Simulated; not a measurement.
zinc blende CdTe, (001) cell, strained to CdTe -1.0% (held in plane at the lattice of CdTe strained by -1 %): strain -0.99 and -0.99 % in plane, +1.28 % along the normal after relaxing.

```yaml
crystal:
  lattice:
    - [4.63298, 0.00000, 0.00000]
    - [0.00000, 4.63298, 0.00000]
    - [0.00000, 0.00000, 6.70209]
  atoms:
    - { symbol: Cd, position: [0.00000, 0.00000, 0.00000] }
    - { symbol: Te, position: [0.50000, 0.00000, 0.25000] }
    - { symbol: Cd, position: [0.50000, 0.50000, 0.50000] }
    - { symbol: Te, position: [0.00000, 0.50000, 0.75000] }
```

Values marked by level come from PBE (plane waves to 420 eV, PAW); r2SCAN (plane waves to 500 eV, PAW); HSE06 (plane waves to 420 eV, PAW). Geometries and values that name no level are of the first. Scalar-relativistic, without spin–orbit coupling; with elements this heavy it can move edges by tenths of an eV. Its k-point mesh 7×7×5, Fermi–Dirac width 0.01 eV. HSE06 ran on meshes of its own (4×4×3); its edges and gaps are taken over the mesh and over extra points off it, mostly where PBE has its edges.

All levels ran on one geometry.

```tsv
level	mesh	gap (eV)	valence edge over the mean potential (eV)	conduction edge (eV)
PBE	7×7×5	0.58	-0.11	0.47
r2SCAN	7×7×5	1.07	-0.36	0.71
HSE06	4×4×3	…	…	…
```

Complete the blanks.


- HSE06, gap (eV): 1.43
- HSE06, valence edge over the mean potential (eV): -0.59
- HSE06, conduction edge (eV): 0.84
